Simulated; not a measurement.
Results of r²SCAN (plane waves, PAW) for SmRh2 (Fd-3m, No. 227).

Numerical settings: plane-wave cutoff 560 eV, 14×14×14 k mesh, Fermi–Dirac smearing 0.05 eV, spin-polarised, scalar-relativistic PAW data made under PBE.

Cell (relaxed at this level):

```yaml
crystal:
  lattice:
    - [0.00000, 3.79299, 3.79299]
    - [3.79299, 0.00000, 3.79299]
    - [3.79299, 3.79299, 0.00000]
  atoms:
    - { symbol: Rh, position: [0.62500, 0.62500, 0.62500] }
    - { symbol: Rh, position: [0.12500, 0.62500, 0.62500] }
    - { symbol: Rh, position: [0.62500, 0.62500, 0.12500] }
    - { symbol: Rh, position: [0.62500, 0.12500, 0.62500] }
    - { symbol: Sm, position: [0.00000, 0.00000, 0.00000] }
    - { symbol: Sm, position: [0.25000, 0.25000, 0.25000] }
```

Question: Predict the bulk modulus.

Answer: 
- bulk modulus: 140 GPa

Note: the magnetic order was assumed, not searched for or taken from measurement; the bulk modulus is −V dP/dV from two relaxed cells at ±2 % in volume; the 4f shell is treated without U or exact exchange, so its levels and filling can be wrong.

The run started spin-polarised and ended with the Sm moments parallel and small opposite moments on Rh (−0.30 μB each), 10.4 μB per cell in all.

Spin–orbit coupling is not included.

Computed values are for the static lattice.
